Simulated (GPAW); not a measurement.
# Input and output of a self-consistent single point for CsCdN₃O₆ (R3, 11 atoms in the cell) (GPAW)

Method of the run: LDA (Perdew-Wang 92), GPAW PAW datasets LDA (gpaw-data 1.0.1) (plane waves; GPAW 25.7.0).

Input:

```python
from ase import Atoms
from ase.units import GPa
from gpaw import GPAW

atoms = Atoms(['Cs', 'Cd', 'N', 'N', 'N', 'O', 'O', 'O', 'O', 'O', 'O'],
              cell=[[3.959930, 2.286267, 3.207037],
                    [-3.959930, 2.286267, 3.207037],
                    [0.000000, -4.572533, 3.207037]],
              scaled_positions=[[0.445270, 0.445270, 0.445270],
                                [0.980260, 0.980260, 0.980260],
                                [0.957810, 0.932300, 0.526750],
                                [0.526750, 0.957810, 0.932300],
                                [0.932300, 0.526750, 0.957810],
                                [0.934420, 0.421780, 0.759190],
                                [0.759190, 0.934420, 0.421780],
                                [0.421780, 0.759190, 0.934420],
                                [0.394010, 0.141920, 0.935750],
                                [0.935750, 0.394010, 0.141920],
                                [0.141920, 0.935750, 0.394010]],
              pbc=True)

calc = GPAW(mode={'name': 'pw', 'ecut': 950},
            xc='LDA',
            kpts=(3, 3, 3),
            occupations={'name': 'fermi-dirac', 'width': 0.0},
            nbands=-6,
            convergence={'forces': 0.001, 'bands': -4},
            symmetry={'symmorphic': False, 'tolerance': 0.0005},
            maxiter=120,
            txt='-')

atoms.calc = calc

energy = atoms.get_potential_energy()
print('Energy (eV):', round(energy, 6))
forces = atoms.get_forces()
print('Forces (eV/Ang):')
print(forces.round(5))
stress = atoms.get_stress()
print('Stress (GPa, Voigt):', (stress / GPa).round(4))
```

Output (repeated stretches shortened):

```
Input parameters:
  convergence: {bands: -4,
                forces: 0.001}
  kpts: [3 3 3]
  maxiter: 120
  mode: {ecut: 950,
         name: pw}
  nbands: -6
  occupations: {name: fermi-dirac,
                width: 0.0}
  symmetry: {symmorphic: False,
             tolerance: 0.0005}

species:
  Cs:
    name: Caesium
    Z: 55.0
    valence: 9
    core: 46
    charge: 0.0
    file: Cs.LDA.gz

    # Using partial waves for Cs as LCAO basis

  Cd:
    name: Cadmium
    Z: 48.0
    valence: 12
    core: 36
    charge: 0.0
    file: Cd.LDA.gz

    # Using partial waves for Cd as LCAO basis

  N:
    name: Nitrogen
    Z: 7.0
    valence: 5
    core: 2
    charge: 0.0
    file: N.LDA.gz

    # Using partial waves for N as LCAO basis

  O:
    name: Oxygen
    Z: 8.0
    valence: 6
    core: 2
    charge: 0.0
    file: O.LDA.gz

    # Using partial waves for O as LCAO basis

Reference energy: -380250.303658  # eV

Spin-paired calculation

Convergence criteria:
 Maximum [total energy] change in last 3 cyles: 0.0005 eV / valence electron
 Maximum integral of absolute [dens]ity change: 0.0001 electrons / valence electron
 Maximum integral of absolute [eigenst]ate change: 4e-08 eV^2 / valence electron
 Maximum change in the atomic [forces] across last 2 cycles: 0.001 eV/Ang OR
Maximum error relative to the maximum force is below inf
 Maximum number of scf [iter]ations: 120

Symmetries present (total): 3
Symmetries with fractional translations: 0
27 k-points: 3 x 3 x 3 Monkhorst-Pack grid
6 k-points in the irreducible part of the Brillouin zone
       k-points in crystal coordinates                weights
   0:     0.00000000    0.00000000    0.00000000          1/27
   1:     0.33333333    0.00000000   -0.33333333          6/27
   2:     0.33333333    0.00000000    0.00000000          6/27
   3:     0.33333333    0.33333333   -0.33333333          6/27
   4:     0.33333333    0.33333333    0.00000000          6/27
   5:     0.33333333    0.33333333    0.33333333          2/27

Wave functions: Plane wave expansion
  Cutoff energy: 950.000 eV
  Number of coefficients (min, max): 11559, 11609
  Pulay-stress correction: 0.000000 eV/Ang^3 (de/decut=0.000000)

Occupation numbers: # Zero width

Eigensolver

Densities:
  Coarse grid: 40*40*40 grid
  Fine grid: 80*80*80 grid
  Total Charge: 0.000000

Density mixing:
  Method: separate
  Backend: pulay
  Linear mixing parameter: 0.05
  old densities: 5
  Damping of long wavelength oscillations: 50

Hamiltonian:
  XC and Coulomb potentials evaluated on a 80*80*80 grid
  External potential:
    NoExternalPotential

Number of atoms: 11
Number of atomic orbitals: 50
Number of bands in calculation: 42
Number of valence electrons: 72
Bands to converge: 38

Density initialized from atomic densities
  42 bands from LCAO basis set

Atomic positions and initial magnetic moments

Positions:
   0 Cs     0.000000    0.000000    4.283992    ( 0.0000,  0.0000,  0.0000)
   1 Cd    -0.000000    0.000001    9.431190    ( 0.0000,  0.0000,  0.0000)
   2 N      0.101018    1.912714    7.750959    ( 0.0000,  0.0000,  0.0000)
   3 N     -1.706967   -0.868872    7.750959    ( 0.0000,  0.0000,  0.0000)
   4 N      1.605950   -1.043840    7.750959    ( 0.0000,  0.0000,  0.0000)
   5 O      2.030019   -0.370786    6.784134    ( 0.0000,  0.0000,  0.0000)
   6 O     -0.693899    1.943442    6.784134    ( 0.0000,  0.0000,  0.0000)
   7 O     -1.336120   -1.572654    6.784134    ( 0.0000,  0.0000,  0.0000)
   8 O      0.998259   -3.053469    4.719732    ( 0.0000,  0.0000,  0.0000)
   9 O      2.145252    2.391253    4.719732    ( 0.0000,  0.0000,  0.0000)
  10 O     -3.143511    0.662218    4.719732    ( 0.0000,  0.0000,  0.0000)

Unit cell:
           periodic     x           y           z      points  spacing
  1. axis:    yes    3.959930    2.286267    3.207037    40     0.1396
  2. axis:    yes   -3.959930    2.286267    3.207037    40     0.1396
  3. axis:    yes    0.000000   -4.572533    3.207037    40     0.1396

  Lengths:   5.585083   5.585083   5.585082
  Angles:   90.310321  90.310321  90.310316

Effective grid spacing dv^(1/3) = 0.1396

     iter     time        total  log10-change:
                         energy   eigst   dens  force
iter:   1 --:--:--   -77.084504   +0.41
iter:   2 --:--:--   -76.117709   -0.84  -1.02
iter:   3 --:--:--   -73.436289   -0.62  -1.07
iter:   4 --:--:--   -73.331687   -1.23  -1.34
iter:   5 --:--:--   -73.110170   -1.36  -1.46
iter:   6 --:--:--   -73.082506   -1.79  -1.80
iter:   7 --:--:--   -73.033253   -2.14  -1.92
iter:   8 --:--:--   -72.992775   -2.25  -2.08
iter:   9 --:--:--   -72.988689   -3.64  -2.63
iter:  10 --:--:--   -72.987842c  -3.83  -2.69
iter:  11 --:--:--   -72.987862c  -4.66  -2.89
iter:  12 --:--:--   -72.987204c  -3.83  -2.93
iter:  13 --:--:--   -72.987120c  -4.15  -3.06
iter:  14 --:--:--   -72.986992c  -5.29  -3.31
iter:  15 --:--:--   -72.986972c  -6.01  -3.39
iter:  16 --:--:--   -72.986971c  -5.35  -3.43
iter:  17 --:--:--   -72.986944c  -5.57  -3.71
iter:  18 --:--:--   -72.986942c  -6.84  -4.00c
iter:  19 --:--:--   -72.986949c  -6.34  -4.08c
iter:  20 --:--:--   -72.986942c  -6.66  -4.05c
iter:  21 --:--:--   -72.986940c  -6.96  -4.21c
iter:  22 --:--:--   -72.986939c  -7.28  -4.29c
iter:  23 --:--:--   -72.986939c  -7.98c -4.34c
iter:  24 --:--:--   -72.986939c  -7.68c -4.37c -2.04
iter:  25 --:--:--   -72.986939c  -7.63c -4.78c -2.53
iter:  26 --:--:--   -72.986939c  -8.14c -4.95c -2.83
iter:  27 --:--:--   -72.986938c  -8.19c -5.05c -2.81
iter:  28 --:--:--   -72.986938c  -9.75c -5.26c -3.38c

Converged after 28 iterations.

Dipole moment: (-0.000000, 0.000005, 44.447595) |e|*Ang

Energy contributions relative to reference atoms: (reference = -380250.303658)

Kinetic:        +69.873792
Potential:      -74.740605
External:        +0.000000
XC:             -69.709514
Entropy (-ST):   +0.000000
Local:           +1.589389
SIC:             +0.000000
--------------------------
Free energy:    -72.986938
Extrapolated:   -72.986938

Showing only first 2 kpts
 Kpt  Band  Eigenvalues  Occupancy
  0    34      2.10246    2.00000
  0    35      2.10246    2.00000
  0    36      4.57653    0.00000
  0    37      4.57653    0.00000

  1    34      1.44592    2.00000
  1    35      1.69441    2.00000
  1    36      4.41638    0.00000
  1    37      4.46893    0.00000

Fermi level: 3.25506

Gap: 2.305 eV
Transition (v -> c):
  (s=0, k=0, n=35, [0.00, 0.00, 0.00]) -> (s=0, k=3, n=36, [0.33, 0.33, -0.33])
Direct/indirect transitions are different
Direct gap: 2.346 eV
Transition at: (s=0, k=2, n=35, [0.33, 0.00, 0.00])
Energy (eV): -72.986938

Forces in eV/Ang:
  0 Cs    0.00000    0.00000    0.01726
  1 Cd    0.00000    0.00000    0.09003
  2 N    -0.16254    0.88999   -0.73319
  3 N    -0.68948   -0.58576   -0.73319
  4 N     0.85202   -0.30423   -0.73319
  5 O    -0.38819   -0.75548    0.99792
  6 O     0.84836    0.04156    0.99792
  7 O    -0.46017    0.71392    0.99792
  8 O     1.10302   -0.21806   -0.29944
  9 O    -0.36266    1.06428   -0.29944
 10 O    -0.74036   -0.84622   -0.29944

Stress tensor:
     0.046180     0.000000     0.000000
     0.000000     0.046180    -0.000000
     0.000000    -0.000000     0.045580
Stress (GPa, Voigt): [ 7.3989  7.3989  7.3027 -0.      0.      0.    ]
```

The run converged in 28 iterations. GPAW prints stress with tension positive.

The starting cell comes from a database of computed structures (which also holds hypothetical and non-ambient phases and stackings), without a prior relaxation at this level. Forces in this geometry exceed 1 eV/Å.

Cost on one core of a shared machine: roughly 80 s.
